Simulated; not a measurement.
Consider Ag in the fcc (Cu type) structure (space group Fm-3m, No. 225; a = 4.0544 Å).

The other end (x = 1) is Pd in the fcc (Cu type) structure (space group Fm-3m, No. 225): 14.55 Å³/atom, gap zero.

Level of theory: Kohn–Sham DFT with the PBEsol functional, run with PAW and 420 eV plane waves, no spin-orbit coupling.

Base values:

```
Quantity                         Value
-----------------------------  -------
Band gap                          zero
Shortest interatomic distance  2.867 Å
```

Now apply this change: a fraction x = 0.5 of the Ag sites is given to Pd, ordered in a cell of 4 atoms (starting symmetry Pmmn) and fully relaxed.

Tabulated Pauling electronegativity and covalent radius: Ag 1.93, 1.45 Å; Pd 2.20, 1.39 Å.

Starting cell:

```xyz
4
Lattice="0.0000 -1.9835 -1.9835 -3.9671 0.0000 0.0000 0.0000 3.9671 -3.9671" Properties=species:S:1:pos:R:3 pbc="T T T"
Pd     0.0000     0.0000     0.0000
Pd    -1.9835     1.9835    -3.9671
Ag     0.0000     1.9835    -1.9835
Ag    -1.9835     0.0000    -1.9835
```

Task: Predict the new mixing energy.

Result: The mixing energy amounts to -0.04 eV/atom (to 0.01 eV only: unlike meshes or grids).

Task: What happens to the deviation of the volume from the linear?

Result: The deviation of the volume from the linear (Vegard-type) interpolation amounts to -0.6 %.

Task: What happens to the band gap?

Result: The band gap remains zero.

Task: Estimate the effect on the shortest interatomic distance.

Result: The shortest interatomic distance decreases by 0.109 Å (2.867 Å → 2.758 Å).

These are small ordered cells, not random alloys; other orderings at the same x differ. Whether these cells are dynamically stable was not tested. The final runs are not spin-polarised.
